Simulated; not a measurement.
Start from CdTe in the rock salt structure (space group Fm-3m, No. 225; a = 6.022 Å; a model cell).

The values are results of plane-wave PAW DFT at the PBE-D3(BJ) level (unnamed code 420 eV), no SOC, not measurements.

Base values:

```
Quantity            Value
---------------  --------
Volume per atom  27.30 Å³
```

Modification: cell and atoms relaxed at a pressure of 0.3 GPa.

Problem. Estimate the effect on the volume per atom.

Solution. The volume per atom shrinks by 0.14 Å³, from 27.30 Å³ to 27.16 Å³.

Load acts through the strain it causes; cell and atoms are relaxed under it. No phonon test of stability was made. The base started in Pnma and relaxed to Fm-3m at this level. The final runs are not spin-polarised. This is not the structure that CdTe has at room temperature and ambient pressure.
